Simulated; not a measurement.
Defects in zinc-blende AlP: S-vacancy pair (S on P, P vacant), charge 0; interstitial Cu, charge +1; In-vacancy pair (In on Al, Al vacant), charge -3; Ga-vacancy pair (Ga on Al, Al vacant), charge -3. The numbers are results of PBE, PAW (plane waves to 420 eV), not measurements.

Barriers are those of the lowest checked hop between equivalent sites (a dopant's own exchange with the vacancy apart), from the lowest site run (climbing-image NEB, static, fixed cells, no finite-size terms; on the finer meshes named, energies are single points at the band's geometries). One hop need not carry long-range diffusion, and untried routes could be lower. Saddle orders were checked for a part of the study's bands only and are not shown. Vacancies start on their lattice site; split forms were not set up. Charge states are imposed.

Question: For which of them does this lowest hop between equivalent sites lie under 1.5 eV?

Answer: interstitial Cu, charge +1 (0.60 eV). The rest lie higher: S-vacancy pair (S on P, P vacant), charge 0 (1.80 eV); In-vacancy pair (In on Al, Al vacant), charge -3 (1.77 eV); Ga-vacancy pair (Ga on Al, Al vacant), charge -3 (1.68 eV).
